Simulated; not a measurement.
# CsSnI3, response to strain

Consider CsSnI3 in the cubic perovskite structure (space group Pm-3m, No. 221; a = 6.1305 Å). Axes: x, y, z lie along the cube axes.

Strains are applied to the cell and any free atomic positions relax; under biaxial strain the out-of-plane vector relaxes too.

The values are results of PBEsol, PAW, 420 eV (no SOC), not measurements.

Notes on the quantities. energy relative to the base: free energy F.

```json
[
 {"biaxial strain, plane normal [001], relaxed out of plane (%)": "0", "energy relative to the base (meV/atom)": "0.0"},
 {"biaxial strain, plane normal [001], relaxed out of plane (%)": "0.6", "energy relative to the base (meV/atom)": "0.5"},
 {"biaxial strain, plane normal [001], relaxed out of plane (%)": "1.2", "energy relative to the base (meV/atom)": "?"},
 {"biaxial strain, plane normal [001], relaxed out of plane (%)": "1.8", "energy relative to the base (meV/atom)": "4.2"},
 {"biaxial strain, plane normal [001], relaxed out of plane (%)": "2.4", "energy relative to the base (meV/atom)": "7.3"},
 {"biaxial strain, plane normal [001], relaxed out of plane (%)": "3", "energy relative to the base (meV/atom)": "11.2"}
]
```

### Question
Fit ΔE = Aε² + Bε³ (ε in %) to the rows shown and predict the withheld row.

### Answer
Least squares on the printed values gives A = 1.37 and B = -0.042 meV/atom (largest residual 0.0 meV/atom); this predicts 1.9 meV/atom, and the run gives 1.9 meV/atom, in agreement.

Whether these cells are dynamically stable was not tested. Many cubic perovskites are stable only at high temperature; tilts and polar distortions were not tested.
